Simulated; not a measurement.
A periodic model of amorphous Si$_{10}$B$_{20}$O$_{50}$:

```
CELL_PARAMETERS angstrom
     10.76315    -0.17289     0.42160
     -0.17289    10.71689     0.43176
      0.42160     0.43176    10.61723
ATOMIC_POSITIONS crystal
  Si 0.13384 0.72841 0.81599
  Si 0.70127 0.07270 0.51184
  Si 0.74586 0.12223 0.06494
  Si 0.39281 0.24884 0.77090
  Si 0.48611 0.27043 0.48105
  Si 0.84181 0.74123 0.86088
  Si 0.58082 0.54477 0.37151
  Si 0.40646 0.76274 0.34816
  Si 0.64470 0.94472 0.27098
  Si 0.07411 0.27756 0.29313
  B  0.79467 0.87524 0.07379
  B  0.71833 0.49199 0.13807
  B  0.72070 0.68436 0.54675
  B  0.01027 0.29017 0.74635
  B  0.28490 0.17828 0.35591
  B  0.95332 0.10861 0.46604
  B  0.79258 0.34842 0.69984
  B  0.88421 0.53586 0.56997
  B  0.65689 0.54807 0.91692
  B  0.15191 0.99749 0.49489
  B  0.27592 0.61500 0.98282
  B  0.24917 0.78399 0.57091
  B  0.05274 0.39708 0.52800
  B  0.62939 0.21725 0.83828
  B  0.16413 0.92863 0.97364
  B  0.15264 0.14599 0.87136
  B  0.25143 0.78206 0.14611
  B  0.44159 0.48014 0.87085
  B  0.89400 0.33230 0.13359
  B  0.70629 0.87211 0.67888
  O  0.19138 0.88188 0.09203
  O  0.17316 0.61381 0.91390
  O  0.21614 0.23321 0.26281
  O  0.17229 0.87851 0.54008
  O  0.81532 0.99628 0.02131
  O  0.46993 0.63041 0.31793
  O  0.82859 0.43714 0.10591
  O  0.08109 0.37308 0.40546
  O  0.66743 0.77807 0.60929
  O  0.07213 0.30921 0.62626
  O  0.27058 0.16075 0.81518
  O  0.56943 0.49572 0.84653
  O  0.03332 0.03559 0.52942
  O  0.17242 0.86242 0.86791
  O  0.84473 0.21480 0.12271
  O  0.50946 0.87862 0.31534
  O  0.84391 0.65563 0.55915
  O  0.21908 0.71408 0.68432
  O  0.79612 0.43835 0.60066
  O  0.60564 0.18179 0.48185
  O  0.68294 0.50531 0.26207
  O  0.27803 0.67407 0.09220
  O  0.98369 0.71813 0.80572
  O  0.73145 0.84798 0.19172
  O  0.05925 0.22569 0.84522
  O  0.69308 0.19444 0.94290
  O  0.64208 0.53140 0.04644
  O  0.00798 0.51399 0.54986
  O  0.28946 0.79473 0.26466
  O  0.39898 0.23109 0.37106
  O  0.98233 0.15811 0.34428
  O  0.65112 0.62739 0.46611
  O  0.52519 0.41681 0.44910
  O  0.89116 0.32764 0.77239
  O  0.77920 0.85488 0.77817
  O  0.40800 0.25395 0.61813
  O  0.66459 0.99036 0.64679
  O  0.71234 0.98101 0.39570
  O  0.83728 0.77744 0.00789
  O  0.37558 0.38874 0.81947
  O  0.12496 0.04901 0.96220
  O  0.63530 0.07195 0.17500
  O  0.75764 0.61284 0.85295
  O  0.24521 0.07181 0.43090
  O  0.38471 0.56049 0.94821
  O  0.50583 0.18171 0.84201
  O  0.83999 0.13285 0.52555
  O  0.01364 0.34649 0.17180
  O  0.35170 0.75305 0.49669
  O  0.68192 0.28151 0.72849
```

Methods: PBE, scalar-relativistic without spin-orbit coupling; r2SCAN, scalar-relativistic without spin-orbit coupling; HSE06, scalar-relativistic without spin-orbit coupling. Neutral PBE cell, which sets geometry, pressure and energy: sampling: a 2×2×2 Γ-centred mesh; Fermi-Dirac width 0.02 eV; no spin polarisation. Exact exchange is cut at the faces of this 11 Å cell, which leaves hybrid gaps a finite-size error.

A CHGNet melt-quench gave the starting glass, which DFT then relaxed. O atoms were pushed apart under 1.9 Å during the dynamics, to hinder bonds among them. The hot cell started wider than the set density and was brought back towards it in steps. It is the lowest in DFT energy of 2 quenches. It is a model cell: composition and starting density were chosen by hand, and all elements were melted together. No dispersion term was used. Its density started from a set value of 2.05 and ended at 1.76 g/cm³. Cooling (nominally 240 K/ps over its main leg) ran many orders faster than in experiment, which tends to leave more defects and strain. Values belong to this one cell and scatter from quench to quench. Volume and shape were free in the relaxation.

Problem. Give the pressure, the energy against reference phases and the spacing of the highest filled and lowest empty levels.

Solution. 
```json
{
  "Pressure on a 2×2×2 Γ-centred mesh": "0.01 GPa",
  "Largest force and stress component on that mesh (the relaxation ran on the zone centre alone)": "0.01 eV/Å and 0.0 GPa",
  "Energy relative to B2O3 (P3_121) + alpha cristobalite (lowest mix at this level among the phases computed, not always the ambient ones)": "0.038 eV/atom",
  "Level gap on a 2×2×2 Γ-centred mesh (PBE)": "5.50 eV",
  "Level gap at the zone centre (PBE)": "5.54 eV",
  "Level gap at the zone centre (r2SCAN)": "6.18 eV",
  "Level gap at the zone centre (HSE06)": "7.28 eV",
  "Distance between the nearest levels spread over more than a fifth of the atoms or a third of the atoms of their main element (six at least) (PBE, zone centre)": "5.76 eV"
}
```

Problem. At PBE and the zone centre, how localised are the states just below and above the Fermi level (participation number: the atoms over which a state spreads)?

Solution. The highest filled state is spread over 14.0 atoms' worth, largest on O32, with weights by element (charge in smoothed Voronoi cells) O 0.95, B 0.04, Si 0.01. The lowest empty state is spread over 69.5 atoms' worth, largest on O72, with weights by element (charge in smoothed Voronoi cells) O 0.72, B 0.19, Si 0.08.

At PBE the levels at the filled edge of the gap are localised (band-tail or defect states).

Bonds are counted up to Si-Si 2.60 Å, Si-B 2.28 Å, Si-O 1.88 Å, B-B 1.97 Å, B-O 1.62 Å, O-O 1.58 Å. Two cations that share two anions don't count as bonded, nor two that share one unless they lie closer than Si-Si 2.38 Å, Si-B 2.09 Å, B-B 1.80 Å.

Added carriers, by PBE, scalar-relativistic without spin-orbit coupling run with an electronic-structure code on the zone centre alone. Charged cells keep the cell fixed and stand in a uniform background, with no image correction, at a width of 0.01 eV; where the count is odd the moment is locked at 1 μB, unless the neutral cell bore moments. Each starts from the undistorted neutral geometry alone. PBE's self-interaction favours spread-out carriers, so it can miss traps that a hybrid finds.

Problem. What happens at PBE when the cell takes an extra electron and the atoms relax?

Solution. Relaxation lowers the charged cell by 0.02 eV. The largest moves are O75 0.13 Å, O52 0.12 Å, B21 0.07 Å, O38 0.07 Å. The level that holds the added charge spreads over 68.2 atoms' worth, most on O72 (weight 0.03): a carrier spread over the cell. No bond crosses its cut-off with a change of over 0.15 Å. Made neutral again at that geometry, the cell lies +0.02 eV from the neutral start.

Problem. What happens at PBE when the cell takes a hole and the atoms relax?

Solution. Relaxation lowers the charged cell by 0.06 eV. The largest moves are O52 0.32 Å, O75 0.19 Å, O34 0.17 Å, O38 0.15 Å. The level that was emptied spreads over 25.0 atoms' worth, most on O52 (weight 0.09): a carrier spread over the cell. No bond crosses its cut-off with a change of over 0.15 Å. Made neutral again at that geometry, the cell lies +0.07 eV from the neutral start.
